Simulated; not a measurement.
## CdTe, response to strain

Start from CdTe in the zinc blende structure (space group F-43m, No. 216; a = 6.618 Å). Axes: x, y, z lie along the cube axes.

Strains are applied to the cell and any free atomic positions relax; under biaxial strain the out-of-plane vector relaxes too.

Method: PBE, PAW, cutoff 420 eV, no SOC.

Notes on the quantities. energy relative to the base: free energy F; pressure: mean of the normal stresses, compression positive.

```csv
change,energy relative to the base,pressure,ratio −ε⊥/ε∥
base,0 meV/atom,0.00 GPa,–
"biaxial strain −2.50 %, plane normal [111], relaxed out of plane",+9.6 meV/atom,1.15 GPa,0.78
"biaxial strain −2.08 %, plane normal [111], relaxed out of plane",+6.6 meV/atom,0.95 GPa,0.78
"biaxial strain −1.67 %, plane normal [111], relaxed out of plane",+4.2 meV/atom,0.76 GPa,0.78
"biaxial strain −1.25 %, plane normal [111], relaxed out of plane",+2.4 meV/atom,0.57 GPa,0.77
"biaxial strain −0.83 %, plane normal [111], relaxed out of plane",+1.0 meV/atom,0.37 GPa,0.77
"biaxial strain −0.42 %, plane normal [111], relaxed out of plane",+0.3 meV/atom,0.19 GPa,–
"biaxial strain +0.42 %, plane normal [111], relaxed out of plane",+0.3 meV/atom,-0.18 GPa,–
"biaxial strain +0.83 %, plane normal [111], relaxed out of plane",+1.0 meV/atom,-0.35 GPa,0.74
"biaxial strain +2.50 %, plane normal [111], relaxed out of plane",+8.8 meV/atom,-1.02 GPa,0.73
```

Stability against distortions was not tested.
